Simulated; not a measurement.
For KHCO₃ (P2₁/c, No. 14), PBEsol (plane waves, PAW) gives:

equilibrium volume per atom: 12.65 Å³/atom
enthalpy of formation: -1.617 eV/atom

Q: What does r²SCAN+rVV10 (plane waves, PAW) give for the same quantities?

A: 
- equilibrium volume per atom: 12.14 Å³/atom (drops by 4.0 %)
- formation enthalpy: -1.664 eV/atom (moves by -0.047 eV/atom)

For comparison: formation enthalpy -1.664 eV/atom (measured, 298 K, copied from a table, unchecked, no zero-point or thermal correction; as tabulated in the CRC Handbook).

Changes are worked out from the printed values.

Unless a cell is named, each level is at its own relaxed cell (PBEsol 12.65, r²SCAN+rVV10 12.14 Å³/atom).

Caveats: the cell comes from a level without a dispersion term, which matters for the spacing of layers, chains or molecules (PBEsol); the relaxation could not lower the start's symmetry, so the cell can be a saddle point above a distorted one (PBEsol, r²SCAN+rVV10). The program's density-functional and Hartree–Fock values are scalar-relativistic unless marked +SOC, with PAW data made under PBE.

The program is a first-principles code.
